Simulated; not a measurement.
**A short convergence ladder for SrCl2 (I4mm, 3 atoms in the cell)**

```
SrCl2
1.0
    0.00000     3.50745     3.50745
    3.50745     0.00000     3.50745
    3.50745     3.50745     0.00000
Sr Cl
1 2
Cartesian
  0.00000   0.00000   0.05000
  1.75372   1.75372   1.75372
  5.26117   5.26117   5.26117
```

Base method: PBE (plane waves, PAW).

Base settings: basis.ecutwfc = 30.9 Ry; kpoints.mp_grid.grid = 6 6 6; hamiltonian.xc = pbe; hamiltonian.pseudopotentials = {kind: paw} (the program's default PAW files); scf.occupations.method = fermi_dirac; scf.occupations.width = 0.0007 Ry.

The count of work is k-points × plane waves × bands × iterations; it is no time. 

**The cutoff for other potential files**

Level: DFT, PBE, plane waves, harder PAW files (source: dft).

In this ladder: hamiltonian.pseudopotentials = {kind: paw, source: dft}.

The second cell is the first with its lattice scaled by 0.98.

The mesh stays at the base's, so the ladder's end is converged at best in this setting alone.

Only quantities that move along the ladder and can be compared are tabulated.

| basis.ecutwfc | free energy less the last step's (meV/atom) | energy of the compressed cell less the first (meV/atom) | pressure without the Pulay estimate (GPa) | count of work / last |
|---|---|---|---|---|
| 21.7 Ry | 6.03 | 17.19 | 0.18 | 0.10 |
| 26.8 Ry | 1.07 | 16.83 | 0.41 | 0.15 |
| 33.8 Ry | 0.47 | 16.69 | 0.41 | 0.20 |
| 41.2 Ry | 0.24 | 16.66 | 0.41 | 0.28 |
| 48.5 Ry | 0.14 | 16.66 | 0.41 | 0.35 |
| 58.1 Ry | 0.09 | 16.65 | 0.41 | 0.46 |
| 72.8 Ry | 0.05 | 16.65 | 0.41 | 0.66 |
| 97 Ry | 0.00 | 16.66 | 0.41 | 1.0 |

Coarsest basis.ecutwfc that holds the energy of the compressed cell less the first within 0.2 meV/atom of the last step, with all finer ones: 26.8 Ry, at 0.15 of the last step's count of work; the step before is off by 0.54 meV/atom.

Coarsest basis.ecutwfc that holds the pressure without the Pulay estimate within 0.1 GPa of the last step, with all finer ones: 26.8 Ry, at 0.15 of the last step's count of work; the step before is off by 0.23 GPa.

Coarsest basis.ecutwfc that holds the free energy within 2 meV/atom of the last step, with all finer ones: 26.8 Ry, at 0.15 of the last step's count of work; the step before is off by 6.0 meV/atom.

The energy difference between the two cells stays within 1 meV/atom of the last step's from 21.7 Ry on, the total only from 33.8 Ry on: much of the error is common to both cells and cancels.

On the base run: the starting cell has typed, rounded lattice constants, without a prior relaxation at this level. Its lattice was rescaled by up to half a per cent. One atom was moved a little off its site on purpose.

Keys are those of the program.
